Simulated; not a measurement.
**By hand: formation energy of MoS2 (R3m) from the elements**

This concerns the formation energy of MoS2 (R3m) from the elements. Reaction: 2 S (Fddd) + Mo (bcc) → MoS2 (R3m). Negative: the products are lower in energy. The value is per atom of the solid.

MoS2 (R3m), 3 atoms in the cell; this is a cell whose start was taken from, or built on, an entry of a structure database, and that this text hasn't matched to a measured one; spin state with PBE: run without spin. Conventional cell: a = 3.153 Å, b = 3.153 Å, c = 18.002 Å, α = 90.00°, β = 90.00°, γ = 120.00°.

Method: PAW, neutral cells at 0 K with nuclei at rest, on structures from PBE+D3(BJ). The program runs with its default PAW set. Other levels take these structures. The lattices are those relaxed with PBE+D3(BJ), so at other levels the solids can be strained, which adds to the spread. Larger cells are relaxed from a start prepared with the learned potential CHGNet, on a coarser mesh till forces fall under 0.03 eV/Å, which some starts already meet. No Hubbard U is applied.

Total energies of the cells in eV, at zero smearing width. They compare only within one column; the weights balance every element.

```json
[
 {"cell": "MoS2 (R3m)", "atoms": "3", "weight": "+16", "r2SCAN+D4": "-6782.59021", "PBEsol": "-6670.15646"},
 {"cell": "S (Fddd)", "atoms": "32", "weight": "−1", "r2SCAN+D4": "-28989.14945", "PBEsol": "-28316.48230"},
 {"cell": "Mo (bcc)", "atoms": "1", "weight": "−16", "r2SCAN+D4": "-4967.79547", "PBEsol": "-4897.47013"}
]
```

r2SCAN+D4: 16 × (-6782.59021) − (-28989.14945) − 16 × (-4967.79547) = -47.566 eV; dividing by 48 atoms gives -0.99 eV/atom.

PBEsol: 16 × (-6670.15646) − (-28316.48230) − 16 × (-4897.47013) = -46.499 eV; dividing by 48 atoms gives -0.97 eV/atom.

What follows from the r2SCAN+D4 value: A formula unit of MoS2 has 3 atoms, so it forms with -0.9910 × 3 = -2.973 eV, or -286.8 kJ/mol at 96.485 kJ/mol per eV.
